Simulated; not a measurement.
# CaF2, pressure series

Consider CaF₂ in the fluorite structure (space group Fm-3m, No. 225; a = 5.4206 Å).

Cell and atoms are relaxed at each pressure.

Method: PBEsol, PAW, cutoff 420 eV, no SOC.

Notes on the quantities. band gap: an upper bound: an edge found on the path is not a true extremum; the base alone; enthalpy: H = E + PV relative to the base's energy.

```json
[
 {"variant": "base", "band gap": "7.25 eV", "enthalpy": "–", "shortest interatomic distance": "4.436 bohr"},
 {"variant": "pressure −2 GPa", "band gap": "7.11 eV", "enthalpy": "-0.17 eV/atom", "shortest interatomic distance": "4.472 bohr"},
 {"variant": "pressure −1 GPa", "band gap": "7.18 eV", "enthalpy": "-0.08 eV/atom", "shortest interatomic distance": "4.453 bohr"},
 {"variant": "pressure 0.3 GPa", "band gap": "7.27 eV", "enthalpy": "+0.02 eV/atom", "shortest interatomic distance": "___"},
 {"variant": "pressure 0.7 GPa", "band gap": "7.29 eV", "enthalpy": "+0.06 eV/atom", "shortest interatomic distance": "4.424 bohr"},
 {"variant": "pressure 1.5 GPa", "band gap": "7.35 eV", "enthalpy": "+0.12 eV/atom", "shortest interatomic distance": "4.411 bohr"},
 {"variant": "pressure 3 GPa", "band gap": "7.44 eV", "enthalpy": "+0.24 eV/atom", "shortest interatomic distance": "4.388 bohr"},
 {"variant": "pressure 5 GPa", "band gap": "7.55 eV", "enthalpy": "+0.40 eV/atom", "shortest interatomic distance": "4.360 bohr"},
 {"variant": "pressure 7.5 GPa", "band gap": "7.69 eV", "enthalpy": "+0.60 eV/atom", "shortest interatomic distance": "___"},
 {"variant": "pressure 10 GPa", "band gap": "7.81 eV", "enthalpy": "+0.79 eV/atom", "shortest interatomic distance": "___"}
]
```

Problem. What belongs in the blanks?

Solution. 
- pressure 0.3 GPa, shortest interatomic distance: 4.430 bohr
- pressure 7.5 GPa, shortest interatomic distance: 4.328 bohr
- pressure 10 GPa, shortest interatomic distance: 4.299 bohr

Load acts through the strain it causes; cell and atoms are relaxed under it. No phonon test of stability was made. No other phases were tried under pressure.
